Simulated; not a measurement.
The parent structure is TiB2 (space group P6/mmm, No. 191; a = 3.032 Å, c = 3.224 Å). Axes: x lies along a and z along c of the hexagonal cell.

Method: PBE (PAW, no spin-orbit coupling).

Base values:

The pressure is 0.0 GPa, the shortest interatomic distance comes out as 1.751 Å and the band gap is zero.

It is then changed as follows: compressive biaxial strain of 0.50 % in the plane normal to [001], as in epitaxy on a mismatched substrate; the out-of-plane cell vector and the atoms relax.

Question: What does the calculation give for the pressure after the change?

Answer: The pressure (mean of the normal stresses, compression positive) goes from zero to 2.3 GPa.

Question: Estimate the effect on the shortest interatomic distance.

Answer: The shortest interatomic distance drops by 0.009 Å, from 1.751 Å to 1.742 Å.

Question: How does this affect the band gap?

Answer: The band gap stays zero.

Without a gap, meshes like the base's 18×18×14 leave anisotropic stresses uncertain by several tenths of a GPa, and small strain energies with them. No phonon test of stability was made. All final runs are without spin polarisation.
